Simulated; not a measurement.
The reference is TiSi2 (space group Fddd, No. 70).

```yaml
crystal:
  lattice:
    - [0.00000, 4.13234, 4.28268]
    - [2.40310, 0.00000, 4.28268]
    - [2.40310, 4.13234, 0.00000]
  atoms:
    - { symbol: Si, position: [0.66302, 0.33698, 0.66302] }
    - { symbol: Si, position: [0.33698, 0.66302, 0.33698] }
    - { symbol: Si, position: [0.58698, 0.91302, 0.58698] }
    - { symbol: Si, position: [0.91302, 0.58698, 0.91302] }
    - { symbol: Ti, position: [0.00000, 0.00000, 0.00000] }
    - { symbol: Ti, position: [0.25000, 0.25000, 0.25000] }
```

Cartesian axes are those of the cell as printed.

Calculations: PBE/PAW, no SOC.

Strains are applied to the cell and any free atomic positions relax.

One change was made to it. Results:

The pressure (mean of the normal stresses, compression positive) goes from zero to -1.9 GPa; the largest internal atomic displacement is 0.040 Å; the energy rises by 13 meV/atom.

### Question
Name the change that was made.
(A) tensor shear ε_xy = −1.95 %
(B) strain tensor (xx, yy, zz, yz, xz, xy) = (+0.02, +1.02, +0.57, +0.17, +2.14, +1.25) %
(C) tensor shear ε_xz = −0.97 %

### Answer
B, strain tensor (xx, yy, zz, yz, xz, xy) = (+0.02, +1.02, +0.57, +0.17, +2.14, +1.25) %. For comparison, the energy relative to the base in the other runs: tensor shear ε_xz = −0.97 % gives +1.7 meV/atom; tensor shear ε_xy = −1.95 % gives +7.8 meV/atom.

Without a gap, meshes like the base's 13×13×13 leave anisotropic stresses uncertain by several tenths of a GPa, and small strain energies with them. Whether these cells are dynamically stable was not tested. The final runs are not spin-polarised.
